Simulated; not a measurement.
# A computed series for TiAl3: element substitutions

Start from TiAl3 (space group I4/mmm, No. 139; a = 3.816 Å, c = 8.551 Å).

Each row replaces one element on all its sites; cell and atoms are relaxed.

All numbers come from PBEsol, PAW, 420 eV (spin-orbit coupling left out).

```
case     shortest interatomic distance  c/a ratio
-------  -----------------------------  ---------
base                           2.698 Å      2.241
Al → Na                        3.261 Å      2.263
Al → Sb                        3.063 Å      2.264
Al → Tl                        3.023 Å      2.315
```

Stability against distortions was not tested. As relaxed here, Na3Ti and TiTl3 are hypothetical phases, not in the database extracts checked. For TiSb3 in this form, whether it has been made was not checked. The final runs are not spin-polarised. An odd electron count without spin: Na3Ti, TiAl3, TiSb3 and TiTl3. Na3Ti, TiSb3 and TiTl3 have a high density of states at the Fermi level and may be magnetic at this level.
